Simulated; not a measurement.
Base system: KF in the rock salt structure (space group Fm-3m, No. 225; a = 5.307 Å). Axes: x, y, z lie along the cube axes.

All numbers come from DFT with PBEsol, PAW potentials and a 420 eV plane-wave cutoff, no SOC.

Strains are applied to the cell and any free atomic positions relax.

One change was made to it. Results:

```json
[
 {"quantity": "energy relative to the base (free energy F)", "base": "0 meV/atom", "after": "+0.1 meV/atom"},
 {"quantity": "valence-band top at Γ (three highest levels, from the VBM)", "base": "0.00, 0.00, 0.00 eV", "after": "0.00, 0.00, -0.01 eV"}
]
```

Q: Which change produced these results?
A) uniaxial strain ε_zz = −2.50 %
B) uniaxial strain ε_zz = +0.50 %
C) uniaxial strain ε_zz = +2.50 %
D) uniaxial strain ε_zz = −2.00 %
E) uniaxial strain ε_zz = −3.00 %

A: B, uniaxial strain ε_zz = +0.50 %. For comparison, the energy relative to the base in the other runs: uniaxial strain ε_zz = −3.00 % gives +4.2 meV/atom; uniaxial strain ε_zz = −2.00 % gives +1.8 meV/atom; uniaxial strain ε_zz = +2.50 % gives +2.3 meV/atom; uniaxial strain ε_zz = −2.50 % gives +2.9 meV/atom.

The levels and masses belong to the bands next to the band gap. No phonon test of stability was made.
